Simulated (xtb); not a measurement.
xtb 6.7.1, GFN2-xTB: W(NH)(NtBu)(F)(Br) (CC(C)(C)[N]=[W](=[NH])([F])[Br]), 19 atoms. The geometry is a generated start, not checked to be a minimum at this level.

```
Quantity                                                                                                        Value
------------------------  -------------------------------------------------------------------------------------------
method                                                                                                       GFN2-xTB
--acc                                                                                                     1 (default)
--etemp (K)                                                                                             300 (default)
detailed input (--input)  none: ANC optimiser, Lindh (1995) Hessian, microcycle=20, maxdispl=1.0, hlow=0.01 (default)
basis functions                                                                                                    58
valence electrons                                                                                                  56
```

```xyz
19

W      0.5047     2.2153    -0.9498
N      1.1915     1.5866    -2.4661
H      1.4874     1.0484    -3.2850
N     -0.1147     0.9253     0.1165
C     -0.2967    -0.4390     0.4584
C      0.4155    -1.2800    -0.6202
C      0.3377    -0.7076     1.8340
C     -1.7949    -0.7811     0.4906
H      0.3494    -2.3416    -0.3994
H     -0.0462    -1.0797    -1.5881
H      1.4674    -0.9781    -0.6644
H      0.2080    -1.7490     2.1164
H      1.4016    -0.4732     1.7960
H     -0.1295    -0.0774     2.5867
H     -1.9409    -1.8291     0.7363
H     -2.2973    -0.1691     1.2349
H     -2.2358    -0.5742    -0.4836
F     -0.8475     3.5219    -1.2098
Br     2.3402     3.1817     0.2963
```

Charge 0 and multiplicity 1 are set for this test and not shown to be the ground state.

The structure is relaxed from this start with --opt LEVEL for the levels crude, sloppy, loose, lax, normal, tight, vtight, extreme, once each. Up to the end of the extreme run atoms move by at most 2.0 Å along an axis.

Task: Which level is enough to come within 5 meV of the tightest end point?

Result: tight: 64 cycles against 73, ending 0.015 meV above.

| level | cycles | energy above the extreme run (meV) | gradient norm (eV/Å) |
|---|---|---|---|
| crude | 1 | 69 | 0.13 |
| sloppy | 1 | 69 | 0.13 |
| loose | 1 | 69 | 0.13 |
| lax | 5 | 67 | 0.048 |
| normal | 8 | 66 | 0.028 |
| tight | 64 | 0.015 | 0.0097 |
| vtight | 70 | under 0.01 | 0.0044 |
| extreme | 73 | — | 0.0011 |
